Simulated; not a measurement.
The work function (top / bottom face where they differ) in a series of structures.

Cell A: a slab of Ti (hcp, P6₃/mmc) cut along (0001), 37 atoms, hexagonal cell of 8.82 Å (67.4 Å²), symmetry P3m1 within 0.02 Å, 7.9 Å thick under 16 Å of vacuum, in-plane vectors held at the crystal's; planes from bottom to top: Ti9 × 4 | H; added, foreign or displaced atoms, above the top plane: H bound to 3 Ti at 1.99 Å; spin state with PBE: run without spin, k-point mesh 5×5×1.
```
Ti36H
1.0
    8.81956     0.00000     0.00000
    4.40978     7.63796     0.00000
    0.00000     0.00000    23.96040
Ti H
36 1
Direct
  0.88855   0.22239   0.33885
  0.22239   0.22239   0.33885
  0.55554   0.22225   0.33911
  0.88888   0.55557   0.33880
  0.22225   0.55554   0.33911
  0.55554   0.55554   0.33911
  0.88888   0.88888   0.33880
  0.22239   0.88855   0.33885
  0.55557   0.88888   0.33880
  0.99993   0.99993   0.42900
  0.33348   0.99993   0.42900
  0.66670   0.99994   0.42922
  0.99993   0.33348   0.42900
  0.33327   0.33327   0.42951
  0.66678   0.33327   0.42951
  0.99994   0.66670   0.42922
  0.33327   0.66678   0.42951
  0.66670   0.66670   0.42922
  0.88832   0.22251   0.53071
  0.22251   0.22251   0.53071
  0.55531   0.22272   0.53164
  0.88903   0.55528   0.53063
  0.22272   0.55531   0.53164
  0.55531   0.55531   0.53164
  0.88903   0.88903   0.53063
  0.22251   0.88832   0.53071
  0.55528   0.88903   0.53063
  0.00026   0.00026   0.62098
  0.33282   0.00026   0.62098
  0.66756   0.99821   0.62097
  0.00026   0.33282   0.62098
  0.33480   0.33480   0.62279
  0.66374   0.33480   0.62279
  0.99821   0.66756   0.62097
  0.33480   0.66374   0.62279
  0.66756   0.66756   0.62097
  0.44444   0.44444   0.66727
```

Cell B: a slab of Ti (hcp, P6₃/mmc) cut along (0001), 37 atoms, hexagonal cell of 8.82 Å (67.4 Å²), symmetry P3m1 within 0.02 Å, 6.8 Å thick under 16 Å of vacuum, in-plane vectors held at the crystal's; planes from bottom to top: Ti9 × 3 | H | Ti9; added, foreign or displaced atoms, within the planes: H bound to 6 Ti at 2.05–2.06 Å; spin state with PBE: run without spin, k-point mesh 5×5×1.
```yaml
crystal:
  lattice:
    - [8.81956, 0.00000, 0.00000]
    - [4.40978, 7.63796, 0.00000]
    - [0.00000, 0.00000, 23.01237]
  atoms:
    - { symbol: Ti, position: [0.88913, 0.22233, 0.35263] }
    - { symbol: Ti, position: [0.22245, 0.22245, 0.35266] }
    - { symbol: Ti, position: [0.55584, 0.22211, 0.35323] }
    - { symbol: Ti, position: [0.88891, 0.55591, 0.35287] }
    - { symbol: Ti, position: [0.22211, 0.55584, 0.35323] }
    - { symbol: Ti, position: [0.55586, 0.55586, 0.35326] }
    - { symbol: Ti, position: [0.88899, 0.88899, 0.35288] }
    - { symbol: Ti, position: [0.22233, 0.88913, 0.35263] }
    - { symbol: Ti, position: [0.55591, 0.88891, 0.35287] }
    - { symbol: Ti, position: [0.00022, 0.00022, 0.44673] }
    - { symbol: Ti, position: [0.33337, 0.00025, 0.44670] }
    - { symbol: Ti, position: [0.66684, 0.00006, 0.44726] }
    - { symbol: Ti, position: [0.00025, 0.33337, 0.44670] }
    - { symbol: Ti, position: [0.33352, 0.33352, 0.44703] }
    - { symbol: Ti, position: [0.66711, 0.33335, 0.44698] }
    - { symbol: Ti, position: [0.00006, 0.66684, 0.44726] }
    - { symbol: Ti, position: [0.33335, 0.66711, 0.44698] }
    - { symbol: Ti, position: [0.66690, 0.66690, 0.44728] }
    - { symbol: Ti, position: [0.89155, 0.22126, 0.55193] }
    - { symbol: Ti, position: [0.22103, 0.22103, 0.55193] }
    - { symbol: Ti, position: [0.55958, 0.21493, 0.55383] }
    - { symbol: Ti, position: [0.88876, 0.55647, 0.55272] }
    - { symbol: Ti, position: [0.21493, 0.55958, 0.55383] }
    - { symbol: Ti, position: [0.55921, 0.55921, 0.55380] }
    - { symbol: Ti, position: [0.88846, 0.88846, 0.55270] }
    - { symbol: Ti, position: [0.22126, 0.89155, 0.55193] }
    - { symbol: Ti, position: [0.55647, 0.88876, 0.55272] }
    - { symbol: Ti, position: [0.00027, 0.00027, 0.64673] }
    - { symbol: Ti, position: [0.33300, 0.00037, 0.64689] }
    - { symbol: Ti, position: [0.66932, 0.99499, 0.64844] }
    - { symbol: Ti, position: [0.00037, 0.33300, 0.64689] }
    - { symbol: Ti, position: [0.32972, 0.32972, 0.64673] }
    - { symbol: Ti, position: [0.67426, 0.32968, 0.64685] }
    - { symbol: Ti, position: [0.99499, 0.66932, 0.64844] }
    - { symbol: Ti, position: [0.32968, 0.67426, 0.64685] }
    - { symbol: Ti, position: [0.66931, 0.66931, 0.64828] }
    - { symbol: H, position: [0.44464, 0.44464, 0.60087] }
```

Plane-wave PAW calculations with the program, its default PAW set, cutoff 420 eV, 500 eV for r2SCAN. The structures are at rest with PBE, within the held lattices; other levels are single points on them. Neutral cells; Fermi-Dirac smearing of at most 0.10 eV in the solids, energies taken to zero width. The lattices are those relaxed with PBE, so at other levels the solids can be strained, which adds to the spread. Larger cells are relaxed from a start prepared with the learned potential CHGNet, on a coarser mesh till forces fall under 0.03 eV/Å, which some starts already meet. Cells are local rest points, mostly with their start's symmetry. Values are for these cell sizes. A dispersion term ran beside these levels; it doesn't touch the electrons. Vacuum level less Fermi level; the slabs are metallic.

Give the work function (top / bottom face where they differ) (eV) at the level r2SCAN, cell by cell.


```csv
cell,r2SCAN
A,4.49 / 4.52
B,4.55 / 4.51
```

With r2SCAN the top face's value of B exceeds that of A by 0.06 eV.

How do the other levels compare?


```csv
cell,PBE
A,4.38
B,4.42 / 4.39
```

With PBE the top face's value differs by no more than 0.04 eV between the cells.
